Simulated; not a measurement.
Start of a relaxation of AlP/MgS (001) superlattice on AlP, mixed-anion interfaces in a 2x1 pattern (MgS held in this type, which need not be the stable form):

```
CELL_PARAMETERS angstrom
      7.79034     0.00000     0.00000
      0.00000     3.89517     0.00000
      0.00000     0.00000    34.01324
ATOMIC_POSITIONS crystal
  S  0.25000 0.00000 0.00000
  P  0.75000 0.00000 0.00000
  Al 0.25000 0.50000 0.04048
  Al 0.75000 0.50000 0.04048
  P  0.00000 0.50000 0.08096
  P  0.50000 0.50000 0.08096
  Al 0.00000 0.00000 0.12144
  Al 0.50000 0.00000 0.12144
  P  0.25000 0.00000 0.16192
  P  0.75000 0.00000 0.16192
  Al 0.25000 0.50000 0.20240
  Al 0.75000 0.50000 0.20240
  P  0.00000 0.50000 0.24288
  P  0.50000 0.50000 0.24288
  Al 0.00000 0.00000 0.28336
  Al 0.50000 0.00000 0.28336
  P  0.25000 0.00000 0.32384
  P  0.75000 0.00000 0.32384
  Al 0.25000 0.50000 0.36432
  Al 0.75000 0.50000 0.36432
  P  0.00000 0.50000 0.40480
  P  0.50000 0.50000 0.40480
  Al 0.00000 0.00000 0.44528
  Al 0.50000 0.00000 0.44528
  S  0.25000 0.00000 0.48576
  P  0.75000 0.00000 0.48576
  Mg 0.25000 0.50000 0.52862
  Mg 0.75000 0.50000 0.52862
  S  0.00000 0.50000 0.57147
  S  0.50000 0.50000 0.57147
  Mg 0.00000 0.00000 0.61432
  Mg 0.50000 0.00000 0.61432
  S  0.25000 0.00000 0.65717
  S  0.75000 0.00000 0.65717
  Mg 0.25000 0.50000 0.70003
  Mg 0.75000 0.50000 0.70003
  S  0.00000 0.50000 0.74288
  S  0.50000 0.50000 0.74288
  Mg 0.00000 0.00000 0.78573
  Mg 0.50000 0.00000 0.78573
  S  0.25000 0.00000 0.82859
  S  0.75000 0.00000 0.82859
  Mg 0.25000 0.50000 0.87144
  Mg 0.75000 0.50000 0.87144
  S  0.00000 0.50000 0.91429
  S  0.50000 0.50000 0.91429
  Mg 0.00000 0.00000 0.95715
  Mg 0.50000 0.00000 0.95715
```

Method: PBE (plane waves to 420 eV, PAW). Scalar-relativistic, without spin–orbit coupling. Its k-point mesh 3×6×1, Fermi–Dirac width 0.01 eV.

Held fixed: cell quantities a, b, angles; free forces relaxed under 0.025 eV/Å.

Question: What does it relax into, and how much energy is released?

Answer: The energy falls by 0.340 eV, and the end has space group Pmm2, which the start had and the run cannot lower.

```
CELL_PARAMETERS angstrom
      7.79034     0.00000     0.00000
      0.00000     3.89517     0.00000
      0.00000     0.00000    34.41566
ATOMIC_POSITIONS crystal
  S  0.25000 0.00000 0.00482
  P  0.75000 0.00000 0.00395
  Al 0.25000 0.50000 0.04511
  Al 0.75000 0.50000 0.04125
  P  0.99855 0.50000 0.08298
  P  0.50145 0.50000 0.08298
  Al 0.00238 0.00000 0.12299
  Al 0.49762 0.00000 0.12299
  P  0.25000 0.00000 0.16356
  P  0.75000 0.00000 0.16238
  Al 0.25000 0.50000 0.20343
  Al 0.75000 0.50000 0.20247
  P  0.99852 0.50000 0.24293
  P  0.50148 0.50000 0.24293
  Al 0.99850 0.00000 0.28291
  Al 0.50150 0.00000 0.28291
  P  0.25000 0.00000 0.32228
  P  0.75000 0.00000 0.32348
  Al 0.25000 0.50000 0.36210
  Al 0.75000 0.50000 0.36364
  P  0.00372 0.50000 0.40287
  P  0.49628 0.50000 0.40287
  Al 0.98955 0.00000 0.44263
  Al 0.51045 0.00000 0.44263
  S  0.25000 0.00000 0.48055
  P  0.75000 0.00000 0.48302
  Mg 0.25000 0.50000 0.52657
  Mg 0.75000 0.50000 0.52739
  S  0.00409 0.50000 0.57018
  S  0.49591 0.50000 0.57018
  Mg 0.00252 0.00000 0.61336
  Mg 0.49748 0.00000 0.61336
  S  0.25000 0.00000 0.65715
  S  0.75000 0.00000 0.65585
  Mg 0.25000 0.50000 0.70019
  Mg 0.75000 0.50000 0.69914
  S  0.99830 0.50000 0.74280
  S  0.50170 0.50000 0.74280
  Mg 0.99800 0.00000 0.78596
  Mg 0.50200 0.00000 0.78596
  S  0.25000 0.00000 0.82833
  S  0.75000 0.00000 0.82985
  Mg 0.25000 0.50000 0.87127
  Mg 0.75000 0.50000 0.87324
  S  0.00474 0.50000 0.91541
  S  0.49526 0.50000 0.91541
  Mg 0.99437 0.00000 0.95862
  Mg 0.50563 0.00000 0.95862
```
